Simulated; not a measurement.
Surface: Si(111) 1x1 surface, 6 top atoms, 3 bilayers, bottom bilayer H-capped and fixed, every top atom capped by F; cell 11.5 x 6.6 Å; about 7 Å thick over the host's atoms, 18 atoms held. Method: PBE-D3(BJ) (plane waves to 420 eV, PAW). Sampling: 1x2x1 k points. Some slab states were started with spin and the others were run without it. Slab thickness, cell and mesh are as stated and are not converged limits. All energies are electronic energies at 0 K, without vibrations. Each state was relaxed from one prepared geometry.

One GeH3 a cell is brought to Si(111):F, where it attacks Si(18), an atom in the lower half of the top bilayer that carries no F, and breaks its back bond to the Si below. Relaxed result near the molecule:

| atom | x (Å) | y (Å) | z (Å) |
|---|---|---|---|
| Si(18) | 5.752 | 1.113 | 9.606 |
| F(30) | 3.229 | -0.291 | 11.135 |
| F(31) | 5.752 | -2.624 | 11.140 |
| F(46) | 8.277 | -0.292 | 11.130 |
| F(47) | 9.511 | 3.281 | 11.099 |
| Ge(d0) | 5.757 | 1.128 | 12.156 |
| H(d1) | 5.761 | -0.338 | 12.596 |
| H(d2) | 4.482 | 1.874 | 12.564 |
| H(d3) | 7.034 | 1.877 | 12.556 |

**Question.** What is the adsorption energy against the free GeH3 and the slab before, and how much of it is dispersion?

**Answer.** -0.49 eV (negative: bound); the D3 term gives -0.38 eV of it, the free GeH3 being spin-polarised. Bonds to the surface: Si(18)-Ge(d0) 2.55 Å.
